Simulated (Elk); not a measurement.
**Worked example: self-consistent single point of Fe4N (Pm-3m, 5 atoms in the cell) in Elk**

Method: PBEsol, all-electron FP-LAPW, Elk's shipped species files, APW+lo basis with extra local orbitals run with Elk.

This input was run:

```
tasks
  0

xctype
  22

spinpol
  .true.

reducebf
  0.5

rgkmax
  7.5

gmaxvr
  14.0

nxlo
  2

lorbcnd
  .true.

lmaxi
  2

nempty
  10

swidth
  0.00367493

maxscl
  100

scale
  1.889726125

avec
    3.6736700000    0.0000000000    0.0000000000
    0.0000000000    3.6736700000    0.0000000000
    0.0000000000    0.0000000000    3.6736700000

atoms
  2
  'Fe.in'
  4
  0.0000000000  0.5000000000  0.5000000000    0.0 0.0 -2.0
  0.5000000000  0.0000000000  0.5000000000    0.0 0.0 -2.0
  0.5000000000  0.5000000000  0.0000000000    0.0 0.0 -2.0
  0.0000000000  0.0000000000  0.0000000000    0.0 0.0 -2.0
  'N.in'
  1
  0.5000000000  0.5000000000  0.5000000000    0.0 0.0 0.0

ngridk
  7 7 7
```

Output, abridged:

```
│ Elk code version 10.2.4 │

All units are atomic (Hartree, Bohr, etc.)

│ Ground-state run starting from atomic densities │

Lattice vectors :
   6.942230174       0.000000000       0.000000000
   0.000000000       6.942230174       0.000000000
   0.000000000       0.000000000       6.942230174

Unit cell volume      :    334.5777271
Brillouin zone volume :   0.7413829234

Muffin-tin inner radius fraction :   0.1000000000E-01

Nuclei treated as point charges

Species :    1 (Fe)
 parameters loaded from : Fe.in
 name : iron
 nuclear charge    :   -26.00000000
 electronic charge :    26.00000000
 atomic mass :    101799.2074
 muffin-tin radius :    1.954922907
 number of radial points in muffin-tin :    497
 atomic positions (lattice), magnetic fields (Cartesian) :
   1 :   0.50000000  0.00000000  0.00000000    0.00000000  0.00000000 -2.00000000
   2 :   0.00000000  0.50000000  0.00000000    0.00000000  0.00000000 -2.00000000
   3 :   0.00000000  0.00000000  0.50000000    0.00000000  0.00000000 -2.00000000
   4 :   0.50000000  0.50000000  0.50000000    0.00000000  0.00000000 -2.00000000

Species :    2 (N)
 parameters loaded from : N.in
 name : nitrogen
 nuclear charge    :   -7.000000000
 electronic charge :    7.000000000
 atomic mass :    25532.65214
 muffin-tin radius :    1.466192180
 number of radial points in muffin-tin :    297
 atomic positions (lattice), magnetic fields (Cartesian) :
   1 :   0.00000000  0.00000000  0.00000000    0.00000000  0.00000000  0.00000000

Total number of atoms per unit cell :    5

Spin treatment :
 spin-polarised
 global magnetic field (Cartesian) :    0.000000000       0.000000000       0.000000000
 collinear magnetisation in z-direction

Number of Bravais lattice symmetries :   48
Number of crystal symmetries         :   48
Crystal has inversion symmetry
Real symmetric eigensolver will be used

k-point grid :      7     7     7
   [... lines left out ...]
Maximum |G| for potential and density :    14.00000000
 potential will be trimmed for |G| > 2 gkmax
Constant for pseudocharge density :    7
Radial integration step length :    4

G-vector grid sizes :     32    32    32
Number of G-vectors :    15515

Maximum angular momentum used for
 APW functions                      :    8
 outer part of muffin-tin           :    6
 inner part of muffin-tin           :    2

Total nuclear charge    :   -111.0000000
Total core charge       :    42.00000000
Total valence charge    :    69.00000000
Total excess charge     :    0.000000000
Total electronic charge :    111.0000000

Effective Wigner radius, rₛ :   0.8961110091

Number of empty states         :   50
Total number of valence states :  170
Total number of core states    :   42

Conduction state local-orbitals added automatically
Total number of local-orbitals :  398

Exchange-correlation functional :     22     0     0
 PBEsol, Phys. Rev. Lett. 100, 136406 (2008)
 gradient requirement :    1
 generalised gradient approximation (GGA)

Smearing type :    3
 Fermi-Dirac
Smearing width :   0.3674930000E-02
Effective electronic temperature (K) :    1160.451112

Mixing type :    3
 Broyden mixing, J. Phys. A: Math. Gen. 17, L317 (1984)

Kohn-Sham potential initialised from atomic data
│ Self-consistent loop started │
│ Loop number : 1 │
 total energy                :     -5141.39171743
 total moment                :    10.55270852
│ Loop number : 2 │
 total energy                :     -5141.79201061
 total moment                :    10.54199630
RMS change in Kohn-Sham potential (target) :    3.268164944     (  0.1000000000E-05)
Absolute change in total energy (target)   :   0.4002931783     (  0.1000000000E-03)
│ Loop number : 3 │
 total energy                :     -5143.73026503
 total moment                :    7.696132447
RMS change in Kohn-Sham potential (target) :    3.178991764     (  0.1000000000E-05)
Absolute change in total energy (target)   :    2.038327719     (  0.1000000000E-03)
│ Loop number : 4 │
 total energy                :     -5131.69481560
 total moment                :    5.122500586
RMS change in Kohn-Sham potential (target) :    2.672596112     (  0.1000000000E-05)
Absolute change in total energy (target)   :    11.52586750     (  0.1000000000E-03)
│ Loop number : 5 │
 total energy                :     -5147.64926711
   [... lines left out ...]
 total moment                :   -7.406616636
RMS change in Kohn-Sham potential (target) :   0.2905918834E-05 (  0.1000000000E-05)
Absolute change in total energy (target)   :   0.7906635528E-04 (  0.1000000000E-03)
│ Loop number : 30 │
 total energy                :     -5141.28259940
 total moment                :   -7.407070901
RMS change in Kohn-Sham potential (target) :   0.1033278965E-05 (  0.1000000000E-05)
Absolute change in total energy (target)   :   0.3110057150E-04 (  0.1000000000E-03)
│ Loop number : 31 │
 total energy                :     -5141.28258603
 total moment                :   -7.406896138
RMS change in Kohn-Sham potential (target) :   0.1103371755E-05 (  0.1000000000E-05)
Absolute change in total energy (target)   :   0.5592547495E-05 (  0.1000000000E-03)
│ Loop number : 32 │
 total energy                :     -5141.28259383
 total moment                :   -7.407031970
RMS change in Kohn-Sham potential (target) :   0.2048557946E-06 (  0.1000000000E-05)
Absolute change in total energy (target)   :   0.6397425750E-05 (  0.1000000000E-03)
Convergence targets achieved

│ Loop number : 33 │

Energies :
 Fermi                       :     0.420043335428
 sum of eigenvalues          :     -2959.77440599
 electron kinetic            :      5209.08449737
 core electron kinetic       :      4636.99558622
 Coulomb                     :     -10124.4377217
 Coulomb potential           :     -7873.09469052
 nuclear-nuclear             :     -774.302115183
 electron-nuclear            :     -10827.1765225
 Hartree                     :      1477.04091600
 Madelung                    :     -6187.89037644
 xc potential                :     -295.446093827
 xc effective B-field        :    -0.317666975931
 external B-field            :      0.00000000000
 exchange                    :     -220.154650870
 correlation                 :     -5.76806223279
 electron entropic           :    -0.665718006151E-02
 total energy                :     -5141.28259461
 (external B-field energy excluded from total)

Density of states at Fermi energy :    147.0813474
 (states/Hartree/unit cell)

Estimated indirect band gap :   0.1574194566E-02
 from k-point      5 to k-point      2
Estimated direct band gap   :   0.3228875817E-02
 at k-point      7

Charges :
 core                        :    42.00000000
 valence                     :    69.00000000
 interstitial                :    9.138999376
 muffin-tins (core leakage)
  species :    1 (Fe)
   atom    1                 :    24.10712297     (  0.3180069541E-09)
   atom    2                 :    24.10712297     (  0.3180069541E-09)
   atom    3                 :    24.10712297     (  0.3180069541E-09)
   atom    4                 :    23.89986320     (  0.3230979928E-09)
  species :    2 (N)
   atom    1                 :    5.639768525     (  0.6403604966E-05)
 total in muffin-tins        :    101.8610006
 total calculated charge     :    111.0140912
 total charge                :    111.0000000
 error                       :   0.1409124564E-01

Moments :
 interstitial                :  -0.4056859658E-01
 muffin-tins
  species :    1 (Fe)
   atom    1                 :   -1.504559460
   atom    2                 :   -1.504559460
   atom    3                 :   -1.504559460
   atom    4                 :   -2.864372496
  species :    2 (N)
   atom    1                 :   0.1155983604E-01
 total in muffin-tins        :   -7.366491040
 total moment                :   -7.407059637

│ Self-consistent loop stopped │
```

The run converged in 33 iterations. The count includes the last loop, which Elk runs after its targets are met.

The starting cell comes from a database of computed structures (which also holds hypothetical and non-ambient phases and stackings), without a prior relaxation at this level. Its edge is clearly shorter than that of real Fe4N, and this compression lowers the iron moments, so they shouldn't be read as those of the material at ambient pressure. The magnetic order is the one reached from the typed start; others were not searched systematically. Values depend on the basis (sphere radii, cutoffs, local orbitals), which need not be converged. The log's line on a gap gives a spacing of levels on this mesh, which the program prints for metals too.

Cost on one core of a shared machine: roughly 5 min.
